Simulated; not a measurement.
Cell and atoms of amorphous Hf$_{18}$O$_{37}$Li$_{2}$:

```
CELL_PARAMETERS angstrom
      9.08514    -0.05652     0.13492
     -0.05652     8.97427    -0.32719
      0.13492    -0.32719     8.87221
ATOMIC_POSITIONS crystal
  Hf 0.25984 0.29955 0.70551
  Hf 0.84758 0.73831 0.03072
  Hf 0.66199 0.35530 0.89500
  Hf 0.31174 0.06772 0.04988
  Hf 0.41585 0.98313 0.46735
  Hf 0.86654 0.44594 0.26501
  Hf 0.19869 0.41439 0.08267
  Hf 0.25632 0.73305 0.83589
  Hf 0.74379 0.15512 0.54406
  Hf 0.74559 0.82267 0.42050
  Hf 0.54818 0.49223 0.57057
  Hf 0.13731 0.78425 0.19431
  Hf 0.50435 0.67127 0.15286
  Hf 0.22220 0.61605 0.48432
  Hf 0.60678 0.97030 0.85536
  Hf 0.54775 0.23707 0.24227
  Hf 0.91809 0.53016 0.66265
  Hf 0.89994 0.09637 0.18255
  O  0.62148 0.43487 0.35589
  O  0.37890 0.94162 0.84406
  O  0.59924 0.95306 0.60552
  O  0.91997 0.85750 0.24957
  O  0.00211 0.54057 0.43598
  O  0.09493 0.68649 0.67658
  O  0.22339 0.22409 0.91865
  O  0.73356 0.65533 0.56912
  O  0.28101 0.58931 0.24565
  O  0.88418 0.97249 0.55721
  O  0.53495 0.14012 0.99864
  O  0.11980 0.02193 0.16246
  O  0.53307 0.46965 0.05378
  O  0.21657 0.83780 0.41321
  O  0.01764 0.30247 0.14678
  O  0.06368 0.79122 0.95858
  O  0.70896 0.03578 0.31301
  O  0.52472 0.78135 0.36493
  O  0.33072 0.80136 0.07004
  O  0.82767 0.97017 0.98157
  O  0.33891 0.28339 0.18253
  O  0.73894 0.15103 0.78602
  O  0.48434 0.37250 0.75741
  O  0.41744 0.03693 0.25370
  O  0.53059 0.19814 0.48001
  O  0.73906 0.38141 0.64207
  O  0.05158 0.36254 0.68939
  O  0.32664 0.42433 0.51794
  O  0.61879 0.77956 0.97961
  O  0.25505 0.09839 0.59310
  O  0.73824 0.64873 0.21539
  O  0.87857 0.25070 0.38538
  O  0.81587 0.54445 0.88467
  O  0.74879 0.28113 0.11459
  O  0.25146 0.52408 0.89553
  O  0.01276 0.58626 0.13641
  O  0.39068 0.67848 0.63952
  Li 0.08818 0.98842 0.51225
  Li 0.91875 0.03194 0.78966
```

Methods: PBE, scalar-relativistic without spin-orbit coupling; r2SCAN, scalar-relativistic without spin-orbit coupling; HSE06, scalar-relativistic without spin-orbit coupling. Neutral PBE cell, which sets geometry, pressure and energy: sampling: a 2×2×2 Γ-centred mesh; Fermi-Dirac width 0.02 eV; no spin polarisation. Exact exchange is cut at the faces of this 9 Å cell, which leaves hybrid gaps a finite-size error.

It comes from a melt-quench run on a machine-learned potential (CHGNet), relaxed afterwards by DFT. O atoms were pushed apart under 1.9 Å during the dynamics, to hinder bonds among them. The hot cell started wider than the set density and was brought back towards it in steps. It is the lowest in DFT energy of 2 quenches. It is a model cell: composition and starting density were chosen by hand, and all elements were melted together. No dispersion term was used. Its density started from a set value of 8.78 and ended at 8.78 g/cm³. Cooling (nominally 380 K/ps over its main leg) ran many orders faster than in experiment, which tends to leave more defects and strain. Values belong to this one cell and scatter from quench to quench. The volume was held where the preparation left it and the shape relaxed.

Q: Give the pressure and the spacing of the highest filled and lowest empty levels.

A: 
- Pressure on a 2×2×2 Γ-centred mesh = -2.60 GPa
- Largest force and stress component on that mesh (the relaxation ran on the zone centre alone) = 0.12 eV/Å and 2.7 GPa
- Level gap on a 2×2×2 Γ-centred mesh (PBE) = 3.78 eV
- Level gap at the zone centre (PBE) = 3.81 eV
- Level gap at the zone centre (r2SCAN) = 4.25 eV
- Level gap at the zone centre (HSE06) = 5.35 eV
- Distance between the nearest levels spread over more than a fifth of the atoms or a third of the atoms of their main element (six at least) (PBE, zone centre) = 3.82 eV

Q: At PBE and the zone centre, how localised are the states just below and above the Fermi level (participation number: the atoms over which a state spreads)?

A: The highest filled state is spread over 10.3 atoms' worth, largest on O42, with weights by element (charge in smoothed Voronoi cells) O 0.95, Hf 0.05, Li 0.00. The lowest empty state is spread over 19.8 atoms' worth, largest on Hf2, with weights by element (charge in smoothed Voronoi cells) Hf 0.52, O 0.45, Li 0.04.

At PBE the highest filled state falls just short of the mark for a spread-out level, and the distance between spread-out levels is hardly wider than the gap itself (3.82 against 3.81 eV), so these values show no clear band tail or defect state at the gap's edges.

Cut-offs for bonds: Hf-Hf 3.34 Å, Hf-O 2.84 Å, Hf-Li 3.10 Å, O-O 1.58 Å, O-Li 2.33 Å, Li-Li 2.86 Å. Two cations that share two anions don't count as bonded, nor two that share one unless they lie closer than Hf-Hf 3.25 Å, Hf-Li 3.02 Å, Li-Li 2.78 Å.

Added carriers, by PBE, scalar-relativistic without spin-orbit coupling on the zone centre alone. Charged cells keep the cell fixed and stand in a uniform background, with no image correction, at a width of 0.01 eV; where the count is odd the moment is locked at 1 μB, unless the neutral cell bore moments. Each starts from the undistorted neutral geometry alone. PBE's self-interaction favours spread-out carriers, so it can miss traps that a hybrid finds.

Q: What happens at PBE when the cell takes an extra electron and the atoms relax?

A: Relaxation lowers the charged cell by 0.49 eV. The largest moves are Li57 0.30 Å, Hf17 0.20 Å, O45 0.16 Å, O51 0.15 Å. The level that holds the added charge spreads over 11.2 atoms' worth, most on Hf2 (weight 0.19): a partly localised carrier. No bond crosses its cut-off with a change of over 0.15 Å (metal-metal contacts aside). Made neutral again at that geometry, the cell lies +0.68 eV from the neutral start.

Q: What happens at PBE when the cell takes a hole and the atoms relax?

A: Relaxation lowers the charged cell by 0.16 eV. The largest moves are O35 0.22 Å, O50 0.15 Å, Hf18 0.13 Å, O23 0.12 Å. The level that was emptied spreads over 3.6 atoms' worth, most on O35 (weight 0.37): a localised (trapped) carrier, which neighbours of that atom can share. No bond crosses its cut-off with a change of over 0.15 Å (metal-metal contacts aside). Made neutral again at that geometry, the cell lies +0.83 eV from the neutral start.
